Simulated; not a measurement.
Bond-angle distributions (per cent of the angles at each element, bins of 10°) of a relaxed model of amorphous Al30O33N8 at 3.00 g/cm³. Calculation: PBE, scalar-relativistic without spin-orbit coupling (plane waves to 420 eV, PAW).

The cell was made by melting and quenching with the CHGNet potential and then relaxed with DFT. O and N atoms were pushed apart under 1.9 Å during the dynamics, to hinder bonds among them. The hot cell started wider than the set density and was brought back towards it in steps. It is the lowest in DFT energy of 2 quenches. It is a model cell: composition and starting density were chosen by hand, and all elements were melted together. No dispersion term was used. A short ab initio anneal came between quench and relaxation. Its density started from a set value of 3.00 and ended at 3.00 g/cm³. Cooling (nominally 290 K/ps over its main leg) ran many orders faster than in experiment, which tends to leave more defects and strain. A cell of this size samples the disorder only roughly. The volume was held where the preparation left it and the shape relaxed, at a PBE pressure of 1.7 GPa. Stress components on the final sampling reach 1.7 GPa.

Neighbours within Al-Al 2.66 Å, Al-O 2.34 Å, Al-N 2.46 Å, O-O 1.58 Å, O-N 1.64 Å, N-N 1.70 Å count as bonded. Two cations that share two anions don't count as bonded, nor two that share one unless they lie closer than Al-Al 2.59 Å.

```tsv
angle (°)	at Al	at O	at N
50-60	0	0	0
60-70	0	0	0
70-80	4	1	0
80-90	18	7	19
90-100	19	21	15
100-110	21	9	15
110-120	18	19	29
120-130	8	21	15
130-140	3	11	6
140-150	3	6	2
150-160	1	3	0
160-170	3	1	0
170-180	1	0	0
```

They go with these counts of neighbours within the cut-offs, cation contacts included: Al mean 4.4, most often 4; O mean 3.1, most often 3; N mean 4.0, most often 4.
